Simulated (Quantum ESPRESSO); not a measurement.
## A series of runs on HfMg14Cd (Amm2, 16 atoms in the cell)

```
CELL_PARAMETERS angstrom
     10.15560     0.00000     0.00000
      0.00000     3.17632     5.56109
      0.00000    -3.17632     5.56109
ATOMIC_POSITIONS crystal
  Mg 0.00000 0.16683 0.16683
  Mg 0.00000 0.66664 0.66664
  Mg 0.50000 0.16488 0.67164
  Mg 0.50000 0.67164 0.16488
  Mg 0.00000 0.16718 0.66628
  Mg 0.00000 0.66628 0.16718
  Mg 0.25207 0.33737 0.83099
  Mg 0.74793 0.83099 0.33737
  Mg 0.74793 0.33737 0.83099
  Mg 0.25207 0.83099 0.33737
  Mg 0.25275 0.33291 0.33291
  Mg 0.74725 0.33291 0.33291
  Mg 0.25058 0.83092 0.83092
  Mg 0.74942 0.83092 0.83092
  Hf 0.50000 0.66837 0.66837
  Cd 0.50000 0.16379 0.16379
```

Base run A: Quantum ESPRESSO 7.5 with LDA (PZ), GBRV 1.5 ultrasoft (LDA) pseudopotentials, self-consistent single point.

Its settings: ecutwfc = 40 Ry; ecutrho = 320 Ry; occupations = smearing; smearing = methfessel-paxton; degauss = 0.0147 Ry; potentials = {Mg: mg_lda_v1.4.uspp.F.UPF, Hf: hf_lda_v1.uspp.F.UPF, Cd: cd_lda_v1.uspp.F.UPF}; K_POINTS = automatic 2 3 3 0 0 0; conv_thr = 1e-10 Ry; mixing_beta = 0.7.

The starting cell comes from a database of computed structures (which also holds hypothetical and non-ambient phases and stackings), without a prior relaxation at this level.

ΔF is the free energy per atom less that of run A. TS is the smearing term, which under Methfessel-Paxton is no physical entropy and can be negative. All runs keep the same coarse 2×3×3 k-mesh, so the changes hold for this mesh only, and small ones at narrow smearing don't show that the k-mesh is converged. 

```json
[
 {"run": "A", "degauss": "0.0147 Ry", "ΔF (meV/atom)": "0.00", "pressure (GPa)": "-2.58", "largest force (eV/Å)": "0.162", "TS (meV/atom)": "1.3"},
 {"run": "B", "degauss": "0.000146997 Ry", "ΔF (meV/atom)": "0.14", "pressure (GPa)": "-2.58", "largest force (eV/Å)": "0.162", "TS (meV/atom)": "0.0"},
 {"run": "C", "degauss": "0.000734986 Ry", "ΔF (meV/atom)": "0.12", "pressure (GPa)": "-2.58", "largest force (eV/Å)": "0.162", "TS (meV/atom)": "0.0"},
 {"run": "D", "degauss": "0.0018375 Ry", "ΔF (meV/atom)": "0.08", "pressure (GPa)": "-2.58", "largest force (eV/Å)": "0.162", "TS (meV/atom)": "0.1"},
 {"run": "E", "degauss": "0.0036749 Ry", "ΔF (meV/atom)": "0.10", "pressure (GPa)": "-2.57", "largest force (eV/Å)": "0.160", "TS (meV/atom)": "-0.3"},
 {"run": "F", "degauss": "0.0073499 Ry", "ΔF (meV/atom)": "0.28", "pressure (GPa)": "-2.57", "largest force (eV/Å)": "0.161", "TS (meV/atom)": "-0.2"},
 {"run": "G", "degauss": "0.011025 Ry", "ΔF (meV/atom)": "0.26", "pressure (GPa)": "-2.57", "largest force (eV/Å)": "0.163", "TS (meV/atom)": "0.5"},
 {"run": "H", "degauss": "0.02205 Ry", "ΔF (meV/atom)": "-0.70", "pressure (GPa)": "-2.61", "largest force (eV/Å)": "0.159", "TS (meV/atom)": "2.1"},
 {"run": "I", "degauss": "0.036749 Ry", "ΔF (meV/atom)": "-2.0", "pressure (GPa)": "-2.64", "largest force (eV/Å)": "0.164", "TS (meV/atom)": "3.5"},
 {"run": "J", "degauss": "0.058799 Ry", "ΔF (meV/atom)": "-5.1", "pressure (GPa)": "-2.61", "largest force (eV/Å)": "0.150", "TS (meV/atom)": "11.9"}
]
```

Run D against A: The free energy is nearly the same (within 1 meV/atom), the pressure stays at -2.58 GPa and the largest force stays at 0.162 eV/Å.

Run J against A: The free energy goes down by 5.1 meV/atom, the pressure hardly changes (-2.58 to -2.61 GPa) and the largest force goes from 0.162 to 0.150 eV/Å.

Run I against A: The free energy drops by 2.0 meV/atom, the pressure moves little (-2.58 to -2.64 GPa) and the largest force hardly changes (0.162 to 0.164 eV/Å).
